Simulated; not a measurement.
# A computed series for ZrO2: pressure series

Consider ZrO2 in the fluorite structure (space group Fm-3m, No. 225).

```xyz
3
Lattice="0.0000 2.5579 2.5579 2.5579 0.0000 2.5579 2.5579 2.5579 0.0000" Properties=species:S:1:pos:R:3 pbc="T T T"
Zr     0.0000     0.0000     0.0000
O      1.2790     1.2790     1.2790
O      3.8369     3.8369     3.8369
```

Cell and atoms are relaxed at each pressure.

Levels (PAW): PBE (420 eV, no SOC); r2SCAN (500 eV, spin-orbit coupling left out).

The base cell above is that of PBE; each level relaxes its own structures.

| case | shift of the gap caused by the change, PBE | shift of the gap caused by the change, r2SCAN |
|---|---|---|
| pressure −2 GPa | -0.02 eV | -0.02 eV |
| pressure −1 GPa | -0.01 eV | -0.01 eV |
| pressure 0.3 GPa | 0.00 eV | 0.00 eV |
| pressure 0.7 GPa | +0.01 eV | +0.01 eV |
| pressure 1.5 GPa | +0.02 eV | +0.02 eV |
| pressure 3 GPa | +0.03 eV | +0.04 eV |
| pressure 5 GPa | +0.06 eV | +0.06 eV |
| pressure 7.5 GPa | +0.08 eV | +0.09 eV |
| pressure 10 GPa | +0.11 eV | +0.11 eV |

The shifts at the two levels differ by at most about 0.01 eV. They put the cases in the same order.

Load acts through the strain it causes; cell and atoms are relaxed under it. Whether these cells are dynamically stable was not tested. No other phases were tried under pressure. This is not the structure that ZrO2 has at room temperature and ambient pressure.
